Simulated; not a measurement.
Results of PBE-D3(BJ) (PAW) for tetragonal perovskite PbTiO₃.

Run with plane-wave cutoff 520 eV, 10×10×8 k mesh (along the axes of the cell as run), Fermi–Dirac smearing 0.01 eV, no spin polarisation, scalar-relativistic PAW data made under PBE.

Computed at the level's own relaxed cell.

Question: Estimate the Γ–Γ gap, smallest direct gap on the k points sampled, c axis length, volume per atom and band gap that the calculation returns.

Answer: 
- Γ–Γ gap: 3.14 eV
- smallest direct gap on the k points sampled: 2.60 eV
- c axis length: 4.372 Å
- volume per atom: 13.07 Å³/atom
- band gap: 1.83 eV

Measured, for comparison: lattice parameter c 4.155 Å (0 K, extrapolated to 0 K; as tabulated in Zhang et al. (2017), arXiv:1702.04817). Computed (rounded) less measured: lattice parameter c +5.2 %.

Spin–orbit coupling is not included; with these elements it can move the gap by several tenths of an eV or more.

Static lattice: no zero-point or thermal effects.

The program is an electronic-structure code.
